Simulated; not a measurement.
Data:

Host crystal: rock-salt TiC, a metal or without a clear band gap (PBE).

End structure of I on the 1x1 (100) surface of rock-salt TiC (cut with top plane C + Ti), one in a 2x2 cell, started at the site 'top C':

```xyz
33
Lattice="6.1278 0.0000 0.0000 0.0000 6.1278 0.0000 0.0000 0.0000 25.5000" Properties=species:S:1:pos:R:3 pbc="T T T"
C      0.0000     0.0000     9.4610
C      0.0000     3.0639     9.4610
C      3.0639     0.0000     9.4610
C      3.0639     3.0639     9.4610
Ti     1.5320     1.5320     9.5815
Ti     1.5320     4.5959     9.5815
Ti     4.5959     1.5320     9.5815
Ti     4.5959     4.5959     9.5815
C      1.5320     1.5320    11.6665
C      1.5320     4.5959    11.6665
C      4.5959     1.5320    11.6665
C      4.5959     4.5959    11.6665
Ti     0.0000     0.0000    11.6842
Ti     0.0000     3.0639    11.6842
Ti     3.0639     0.0000    11.6842
Ti     3.0639     3.0639    11.6842
C      0.0036     0.0036    13.8443
C      0.0036     3.0603    13.8443
C      3.0603     0.0036    13.8443
C      3.0603     3.0603    13.8443
Ti     1.5320     1.5320    13.7952
Ti     1.5320     4.5959    13.8174
Ti     4.5959     1.5320    13.8174
Ti     4.5959     4.5959    13.7954
C      1.5320     1.5320    16.0777
C      1.5320     4.5959    16.0184
C      4.5959     1.5320    16.0184
C      4.5959     4.5959    16.0463
Ti    -0.0248    -0.0248    15.9182
Ti    -0.0248     3.0888    15.9182
Ti     3.0888    -0.0248    15.9182
Ti     3.0888     3.0888    15.9182
I      1.5320     1.5320    18.2913
```

Model: 33-atom slab, 6.6 Å thick at the start under the adsorbate (thin: gaps and levels are the slab's own), 5x5x1 mesh, Fermi-Dirac 0.1 eV, dipole correction, 16 atoms held, the rest relaxed; start symmetry kept, larger cells not searched; no spin, no spin-orbit, no U, no dispersion correction. At the end it is bonded to C + 4 Ti. In PBE it is, or lies within 0.03 eV of, the lowest of the starts that converged.

A negative adsorption energy means that the adsorbate is more stable on the surface than in its reference.

Question: Estimate the work function of the top face that the program with PBE returns for this input.

Answer: 3.91 eV

Question: Give the change of the work function at the level PBE.

Answer: -0.54 eV

Question: Give the change of the step from the bottom to the top vacuum level, against the clean slab at the level PBE.

Answer: -0.51 eV

Question: What adsorption energy against ½ I2(g) does PBE give?

Answer: -0.40 eV
